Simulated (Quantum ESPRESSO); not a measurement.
Output of a Quantum ESPRESSO run (abridged):

```
     Message from routine setup:
     using ibrav=0 with symmetry is DISCOURAGED, use correct ibrav instead
     G-vector sticks info
     --------------------
     sticks:   dense  smooth     PW     G-vecs:    dense   smooth      PW
     Sum        2613    2091    571               122197    87351   12579

     bravais-lattice index     =            0
     lattice parameter (alat)  =      11.3523  a.u.
     unit-cell volume          =    2556.6611 (a.u.)^3
     number of atoms/cell      =           22
     number of atomic types    =            3
     number of electrons       =       128.00
     number of Kohn-Sham states=           68
     kinetic-energy cutoff     =      40.0000  Ry
     charge density cutoff     =     200.0000  Ry
     scf convergence threshold =      1.0E-08
     mixing beta               =       0.3000
     number of iterations used =            8  plain     mixing
     Exchange-correlation= SLA  PZ   NOGX NOGC
                           (   1   1   0   0   0   0   0)

     crystal axes: (cart. coord. in units of alat)
               a(1) = (   1.000000   0.000000   0.000000 )
               a(2) = (  -0.146925   1.274862   0.000000 )
               a(3) = (  -0.283448  -0.516381   1.370755 )

     reciprocal axes: (cart. coord. in units 2 pi/alat)
               b(1) = (  1.000000  0.115248  0.250198 )
               b(2) = ( -0.000000  0.784399  0.295493 )
               b(3) = (  0.000000 -0.000000  0.729525 )

     ./ba_lda_v1.uspp.F.UPF
     Pseudo is Ultrasoft + core correction, Zval = 10.0
     Using radial grid of  907 points,  7 beta functions with:
     Q(r) pseudized with  6 coefficients,  rinner =    1.700   1.700   1.700
                                                       1.700   1.700   1.700
                                                       1.700

     ./al_lda_v1.uspp.F.UPF
     Pseudo is Ultrasoft + core correction, Zval =  3.0
   [... lines left out ...]
        22        N      tau(  22) = (   0.7442471   0.2105933   0.1783490  )

     number of k points=    10
                       cart. coord. in units 2pi/alat
        k(    1) = (   0.0000000   0.0000000   0.0000000), wk =   0.1111111
        k(    2) = (   0.0000000   0.0000000  -0.3647624), wk =   0.1111111
        k(    3) = (   0.0000000   0.2614663   0.0984976), wk =   0.2222222
        k(    4) = (   0.0000000   0.2614663  -0.2662648), wk =   0.2222222
        k(    5) = (   0.3333333   0.0384159   0.0833993), wk =   0.2222222
        k(    6) = (   0.3333333   0.0384159  -0.2813632), wk =   0.2222222
        k(    7) = (   0.3333333   0.2998822   0.1818969), wk =   0.2222222
        k(    8) = (   0.3333333   0.2998822  -0.1828655), wk =   0.2222222
        k(    9) = (   0.3333333  -0.2230504  -0.0150984), wk =   0.2222222
        k(   10) = (   0.3333333  -0.2230504  -0.3798608), wk =   0.2222222

     Dense  grid:   122197 G-vectors     FFT dimensions: (  54,  72,  80)

     Smooth grid:    87351 G-vectors     FFT dimensions: (  45,  60,  72)

     Initial potential from superposition of free atoms

     starting charge     127.9105, renormalised to     128.0000

     negative rho (up, down):  5.832E-01 0.000E+00
     Self-consistent Calculation

     iteration #  1     ecut=    40.00 Ry     beta= 0.30
     Davidson diagonalization with overlap
     ethr =  1.00E-02,  avg # of iterations =  2.0

     negative rho (up, down):  5.707E-01 0.000E+00

     total energy              =    -663.85025096 Ry
     estimated scf accuracy    <       7.64020983 Ry

     iteration #  2     ecut=    40.00 Ry     beta= 0.30
     Davidson diagonalization with overlap
     ethr =  5.97E-03,  avg # of iterations =  2.0

     negative rho (up, down):  5.593E-01 0.000E+00

     total energy              =    -665.17945877 Ry
     estimated scf accuracy    <       0.23788254 Ry

     iteration #  3     ecut=    40.00 Ry     beta= 0.30
     Davidson diagonalization with overlap
     ethr =  1.86E-04,  avg # of iterations =  5.9

     negative rho (up, down):  5.444E-01 0.000E+00

     total energy              =    -665.17465726 Ry
     estimated scf accuracy    <       0.18292828 Ry

   [... 11 blocks of this kind left out ...]

     iteration # 15     ecut=    40.00 Ry     beta= 0.30
     Davidson diagonalization with overlap
     ethr =  4.20E-11,  avg # of iterations =  4.0

     negative rho (up, down):  5.275E-01 0.000E+00

     total energy              =    -665.21162521 Ry
     estimated scf accuracy    <       0.00000015 Ry

     iteration # 16     ecut=    40.00 Ry     beta= 0.30
     Davidson diagonalization with overlap
     ethr =  4.20E-11,  avg # of iterations =  4.0

     negative rho (up, down):  5.275E-01 0.000E+00
     End of self-consistent calculation

          k = 0.0000 0.0000 0.0000 ( 10955 PWs)   bands (ev):

   -18.4953 -18.3832 -18.2366 -18.1313 -17.9871 -17.9455  -5.6974  -5.3833
    -5.2399  -5.0536  -4.9169  -4.5533  -4.4788  -4.4633  -4.2437  -4.2122
    -4.0159  -3.8291  -3.7994  -3.5021  -3.3389  -3.3051  -3.2816  -3.2142
    -3.1370  -3.0495  -2.9963  -2.7981  -2.6742  -2.6489  -2.5138  -2.3501
    -2.2908  -1.8535   2.8416   3.5727   3.9671   4.1003   4.6867   5.0156
     5.4420   5.4556   5.6449   5.8080   6.0103   6.2183   6.2352   6.4872
     6.5940   6.6655   6.9555   7.0608   7.2289   7.2339   7.3616   7.5432
     7.6070   7.6298   7.7403   7.8552   7.9616   8.0041   8.1470   8.1933
     9.9760  10.6259  11.0143  11.0695

          k = 0.0000 0.0000-0.3648 ( 10938 PWs)   bands (ev):

   -18.4873 -18.3943 -18.2353 -18.1304 -17.9861 -17.9456  -5.6948  -5.4219
    -5.0395  -5.0286  -4.8209  -4.7573  -4.5068  -4.4482  -4.2564  -4.2446
    -4.0546  -4.0458  -3.7102  -3.5887  -3.5536  -3.2637  -3.1877  -3.1423
    -3.0447  -2.9688  -2.8880  -2.8580  -2.6614  -2.6402  -2.5414  -2.3928
    -2.1885  -1.8638   2.9680   3.5346   3.6385   4.1648   4.9554   5.2836
     5.3372   5.4751   5.5578   5.8493   6.0511   6.0660   6.2806   6.5227
     6.6477   6.7302   6.7304   6.9896   7.0402   7.2483   7.3958   7.4324
     7.5110   7.6309   7.6588   7.7011   7.8807   7.9501   8.1301   8.4048
    10.6726  10.7995  10.9860  11.1152

   [... 8 blocks of this kind left out ...]

     highest occupied, lowest unoccupied level (ev):     8.4565    9.9760

!    total energy              =    -665.21162524 Ry
     estimated scf accuracy    <          4.9E-09 Ry

     The total energy is the sum of the following terms:
     one-electron contribution =     -30.40830352 Ry
     hartree contribution      =      86.59974874 Ry
     xc contribution           =    -245.92192084 Ry
     ewald contribution        =    -475.48114962 Ry

     convergence has been achieved in  16 iterations

     negative rho (up, down):  5.275E-01 0.000E+00

     Forces acting on atoms (cartesian axes, Ry/au):

   [... lines left out ...]
     atom   11 type  2   force =    -0.00466498   -0.00351450    0.00094800
     atom   12 type  2   force =     0.00466498    0.00351450   -0.00094800
     atom   13 type  3   force =    -0.00059927   -0.00484317   -0.00366260
     atom   14 type  3   force =     0.00059927    0.00484317    0.00366260
     atom   15 type  3   force =     0.00318801    0.00881961    0.00754724
     atom   16 type  3   force =    -0.00318801   -0.00881961   -0.00754724
     atom   17 type  3   force =     0.00702271   -0.00153622    0.00309182
     atom   18 type  3   force =    -0.00702271    0.00153622   -0.00309182
     atom   19 type  3   force =     0.00103284    0.00391083   -0.00826169
     atom   20 type  3   force =    -0.00103284   -0.00391083    0.00826169
     atom   21 type  3   force =    -0.00482948    0.00553413    0.00186123
     atom   22 type  3   force =     0.00482948   -0.00553413   -0.00186123

     Total force =     0.034379     Total SCF correction =     0.000087

     negative rho (up, down):  5.275E-01 0.000E+00
          total   stress  (Ry/bohr**3)                   (kbar)     P=      -89.98
  -0.00059470  -0.00001171  -0.00000343          -87.48       -1.72       -0.50
  -0.00001171  -0.00062087   0.00000193           -1.72      -91.33        0.28
  -0.00000343   0.00000193  -0.00061941           -0.50        0.28      -91.12

   JOB DONE.
```

Task: Reconstruct the input of this run.

Result: Other spellings and defaults could give the same log, and not every line can be read from it. The input that was run (DFT, LDA (PZ), plane waves, GBRV 1.5 ultrasoft (LDA) pseudopotentials):

```fortran
&CONTROL
  calculation = 'scf',
  outdir = './out',
  pseudo_dir = './',
  tprnfor = .true.,
  tstress = .true.,
/
&SYSTEM
  ibrav = 0,
  nat = 22,
  ntyp = 3,
  ecutwfc = 40,
  ecutrho = 200,
  occupations = 'fixed',
  nbnd = 68,
/
&ELECTRONS
  conv_thr = 1.0d-8,
  mixing_beta = 0.3,
/
ATOMIC_SPECIES
Ba   137.3270  ba_lda_v1.uspp.F.UPF
Al    26.9815  al_lda_v1.uspp.F.UPF
N     14.0070  n_lda_v1.2.uspp.F.UPF
CELL_PARAMETERS {angstrom}
   6.007372000     0.000000000     0.000000000
  -0.882632000     7.658568000     0.000000000
  -1.702779000    -3.102091000     8.234637000
ATOMIC_POSITIONS {alat}
Ba    0.575185038    0.229475991    0.836092194
Ba   -0.005558086    0.529004922    0.534663104
Ba    0.290645664    0.638056023    1.206525106
Ba    0.278981288    0.120424891    0.164230192
Ba    0.502868653    0.730885806    0.295959776
Ba    0.066758299    0.027595108    1.074795522
Al    0.592229248   -0.096894054    1.339570616
Al   -0.022602297    0.855374967    0.031184683
Al    0.391061757    0.937457719    0.794805045
Al    0.178565195   -0.178976805    0.575950254
Al   -0.232747689    0.771755238    0.969891619
Al    0.802374641   -0.013274325    0.400863680
N     0.698237509   -0.261127384    1.070340567
N    -0.128610557    1.019608297    0.300414731
N     0.557584100    0.667937585    0.746280307
N     0.012042851    0.090543328    0.624474991
N     0.444018910    0.181721064    1.263713017
N     0.125608041    0.576759849    0.107042281
N     0.056646913    0.898709113    0.836174440
N     0.512980039   -0.140228200    0.534580859
N    -0.174620151    0.547887608    1.192406327
N     0.744247103    0.210593305    0.178348972
K_POINTS {automatic}
3 3 2  0 0 0
```

The starting cell comes from a database of computed structures (which also holds hypothetical and non-ambient phases and stackings), without a prior relaxation at this level. Its lattice was rescaled by a random factor within 2.5 % of one. With a pressure of about -9 GPa the cell is away from its equilibrium volume at this level.
